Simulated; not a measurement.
A periodic model of liquid or glassy (it is in mid-quench) Mo₁₆Si₃₂: The frame is taken from the quench, at a set temperature of 1885 K (mean kinetic temperature of the ramp that ends there 2206 K), run with the CHGNet potential and a short-range wall. The volume is set by the preparation, not predicted. It is a model cell: composition and starting density were chosen by hand, and all elements were melted together. Levels lie close to the Fermi energy in this frame, and no moments were tried. The stretch lasted under a few ps.

```yaml
crystal:
  lattice:
    - [8.95609, 0.00000, 0.00000]
    - [0.00000, 8.95609, 0.00000]
    - [0.00000, 0.00000, 8.95609]
  atoms:
    - { symbol: Mo, position: [0.02182, 0.52647, 0.68477] }
    - { symbol: Mo, position: [0.25548, 0.53563, 0.43617] }
    - { symbol: Mo, position: [0.02815, 0.19781, 0.08971] }
    - { symbol: Mo, position: [0.53142, 0.70068, 0.68813] }
    - { symbol: Mo, position: [0.42940, 0.99294, 0.50134] }
    - { symbol: Mo, position: [0.13295, 0.04399, 0.55818] }
    - { symbol: Mo, position: [0.93869, 0.22866, 0.40124] }
    - { symbol: Mo, position: [0.78819, 0.10121, 0.64149] }
    - { symbol: Mo, position: [0.23213, 0.15219, 0.33447] }
    - { symbol: Mo, position: [0.46003, 0.78573, 0.96334] }
    - { symbol: Mo, position: [0.74088, 0.68732, 0.99808] }
    - { symbol: Mo, position: [0.61147, 0.25795, 0.89689] }
    - { symbol: Mo, position: [0.61237, 0.91906, 0.20783] }
    - { symbol: Mo, position: [0.33792, 0.35523, 0.09014] }
    - { symbol: Mo, position: [0.13853, 0.85905, 0.02159] }
    - { symbol: Mo, position: [0.64023, 0.40020, 0.31314] }
    - { symbol: Si, position: [0.33449, 0.89649, 0.75113] }
    - { symbol: Si, position: [0.77897, 0.42546, 0.06333] }
    - { symbol: Si, position: [0.02272, 0.93576, 0.27432] }
    - { symbol: Si, position: [0.89596, 0.76700, 0.55982] }
    - { symbol: Si, position: [0.74114, 0.54392, 0.76398] }
    - { symbol: Si, position: [0.67380, 0.10855, 0.41116] }
    - { symbol: Si, position: [0.92615, 0.53279, 0.34651] }
    - { symbol: Si, position: [0.64987, 0.35894, 0.61628] }
    - { symbol: Si, position: [0.52673, 0.61450, 0.43632] }
    - { symbol: Si, position: [0.16354, 0.31605, 0.58677] }
    - { symbol: Si, position: [0.19201, 0.76024, 0.56171] }
    - { symbol: Si, position: [0.01344, 0.58095, 0.99357] }
    - { symbol: Si, position: [0.63070, 0.94333, 0.78685] }
    - { symbol: Si, position: [0.32181, 0.07921, 0.01373] }
    - { symbol: Si, position: [0.12822, 0.37940, 0.89566] }
    - { symbol: Si, position: [0.26704, 0.64295, 0.15437] }
    - { symbol: Si, position: [0.66511, 0.83133, 0.46539] }
    - { symbol: Si, position: [0.88086, 0.27386, 0.83289] }
    - { symbol: Si, position: [0.78520, 0.18453, 0.16142] }
    - { symbol: Si, position: [0.20644, 0.67029, 0.83700] }
    - { symbol: Si, position: [0.52634, 0.49044, 0.94926] }
    - { symbol: Si, position: [0.52975, 0.61759, 0.17741] }
    - { symbol: Si, position: [0.35615, 0.50446, 0.70446] }
    - { symbol: Si, position: [0.09238, 0.42197, 0.19760] }
    - { symbol: Si, position: [0.50504, 0.15815, 0.20043] }
    - { symbol: Si, position: [0.96358, 0.80945, 0.81822] }
    - { symbol: Si, position: [0.30725, 0.86469, 0.31295] }
    - { symbol: Si, position: [0.76957, 0.98203, 0.98606] }
    - { symbol: Si, position: [0.02080, 0.06685, 0.81276] }
    - { symbol: Si, position: [0.48985, 0.15923, 0.67318] }
    - { symbol: Si, position: [0.43306, 0.29379, 0.45601] }
    - { symbol: Si, position: [0.85008, 0.76167, 0.23005] }
```

All values below come from PBE, scalar-relativistic without spin-orbit coupling (plane waves to 420 eV, PAW). Sampling: one k-point at (1/4, 1/4, 1/4); Fermi-Dirac width 0.1 eV; no spin polarisation. One k-point is coarse where levels lie close to the Fermi energy, as here: forces can move by some tenths of an eV/Å on a denser mesh.

Problem. What static pressure (without the ions' kinetic part) does the frame have on this sampling and cutoff?

Solution. 7.70 GPa

Problem. Give the DFT forces beside those of the CHGNet potential, and the mean absolute difference of the components.

Solution. 
```csv
atom,Fx,Fy,Fz,Fx CHGNet,Fy CHGNet,Fz CHGNet
Mo1,-0.48,0.39,-1.20,-0.64,1.46,-0.56
Mo2,0.46,-1.44,-1.54,-0.47,-1.96,-2.91
Mo3,1.58,-3.48,-2.56,2.65,-3.97,-2.86
Mo4,-0.44,0.67,0.36,0.45,0.93,0.67
Mo5,2.33,-1.40,0.30,1.59,-3.39,-0.95
Mo6,-1.42,-1.89,0.60,-1.72,-2.81,0.70
Mo7,-0.36,1.16,-0.49,0.01,1.04,-0.52
Mo8,1.00,-1.04,1.68,1.38,-1.05,1.30
Mo9,-1.33,1.77,-2.48,-0.54,1.70,-2.81
Mo10,-1.91,0.93,0.80,-1.92,0.48,1.22
Mo11,1.31,1.09,-1.50,0.24,1.86,-2.12
Mo12,0.12,-2.92,0.31,0.99,-4.22,0.21
Mo13,-0.57,-1.74,0.96,-0.53,-1.95,0.38
Mo14,0.29,-0.30,0.91,0.61,0.01,1.08
Mo15,0.03,0.76,0.83,0.35,1.42,1.11
Mo16,0.88,-1.38,-0.29,1.87,-1.43,-0.42
Si17,-1.00,1.61,-0.82,-1.08,1.83,-0.30
Si18,0.32,-0.11,-0.24,0.80,-0.40,-0.43
Si19,1.02,2.61,0.87,1.63,3.01,0.97
Si20,1.19,0.30,0.37,0.88,0.24,0.08
Si21,1.52,-0.38,-0.60,1.98,-0.60,-0.15
Si22,0.31,0.93,-2.20,0.07,0.62,-2.10
Si23,-1.13,0.00,2.51,-0.96,-0.18,2.33
Si24,1.20,0.15,-1.24,0.37,0.08,-1.23
Si25,-0.19,-1.13,-0.15,-0.45,-0.52,0.01
Si26,-0.28,-0.93,0.06,0.48,-0.41,-0.23
Si27,-0.74,0.45,0.17,-0.48,0.92,0.55
Si28,-1.79,2.08,1.12,-1.80,1.83,0.36
Si29,-1.41,-0.97,-0.70,-2.09,-0.66,-0.76
Si30,0.04,0.02,-0.01,-0.45,-0.42,-0.08
Si31,1.74,-1.30,-0.54,1.26,-1.25,-0.49
Si32,-0.58,-0.01,-0.41,-0.42,-0.45,-0.14
Si33,0.45,0.50,0.52,0.55,0.69,0.52
Si34,-0.41,2.20,0.09,0.38,2.32,0.81
Si35,-2.21,-1.19,1.41,-3.34,-0.89,1.35
Si36,0.94,0.55,-0.10,1.27,0.23,0.06
Si37,-0.69,2.43,-1.51,-1.04,3.67,-1.09
Si38,0.57,0.70,0.53,-0.16,0.44,0.47
Si39,-0.74,-1.85,-0.32,-1.46,-2.13,-0.29
Si40,1.16,0.41,1.06,1.62,0.71,1.97
Si41,-0.71,1.74,0.08,-0.83,2.24,0.17
Si42,-1.87,-1.00,-0.22,-1.56,-0.80,-0.36
Si43,-1.02,-0.84,-1.82,-1.56,-0.85,-2.19
Si44,1.60,0.66,1.12,1.29,0.68,0.42
Si45,1.72,-0.63,0.73,1.37,-0.78,1.42
Si46,0.08,1.67,3.42,0.36,2.38,3.85
Si47,-0.45,0.46,-0.71,-1.06,0.63,-0.31
Si48,-0.13,-0.29,0.86,0.10,-0.26,1.32
```
(forces in eV/Å)
Mean absolute difference 0.405 eV/Å against an r.m.s. DFT component of 1.21 eV/Å.
